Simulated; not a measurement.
# Stackings of BP-ML on MoS2

Shifts are of the upper layer in fractions of its own cell; each row is held in its registry by symmetry or ends near it. The vacuum step is the top level less the bottom one. Sheets (MoS2 trigonal-prismatic (1H); BP-ML is planar boron phosphide; BP-ML a predicted or substrate-bound sheet, here free; layers strained to one cell).

Computed with PBE+D3(BJ) (plane waves to 420 eV, PAW). No spin–orbit coupling; the runs are not spin-polarised; PBE gaps are too small against experiment. A dipole correction is on.

| registry and contact | space group | spacing (Å) | energy over the lowest (meV/Å²) | vacuum step (eV) | PBE gap (eV) |
|---|---|---|---|---|---|
| antiparallel, no shift; facing B atop S | P3m1 | 3.35 | 3.9 | -0.15 | 0.86 |
| antiparallel, shifted by (1/3,2/3); facing P atop S | P3m1 | 3.54 | 7.1 | -0.15 | 0.76 |
| antiparallel, shifted by (2/3,1/3); facing atoms over hollows or bridges | P3m1 | 3.17 | 0.0 | -0.30 | 0.84 |
| parallel, no shift; facing P atop S | P3m1 | 3.47 | 5.8 | -0.12 | 0.78 |
| parallel, shifted by (1/3,2/3); facing B atop S | P3m1 | 3.45 | 5.7 | -0.22 | 0.87 |
| parallel, shifted by (2/3,1/3); facing atoms over hollows or bridges | P3m1 | 3.18 | 0.1 | -0.24 | 0.75 |
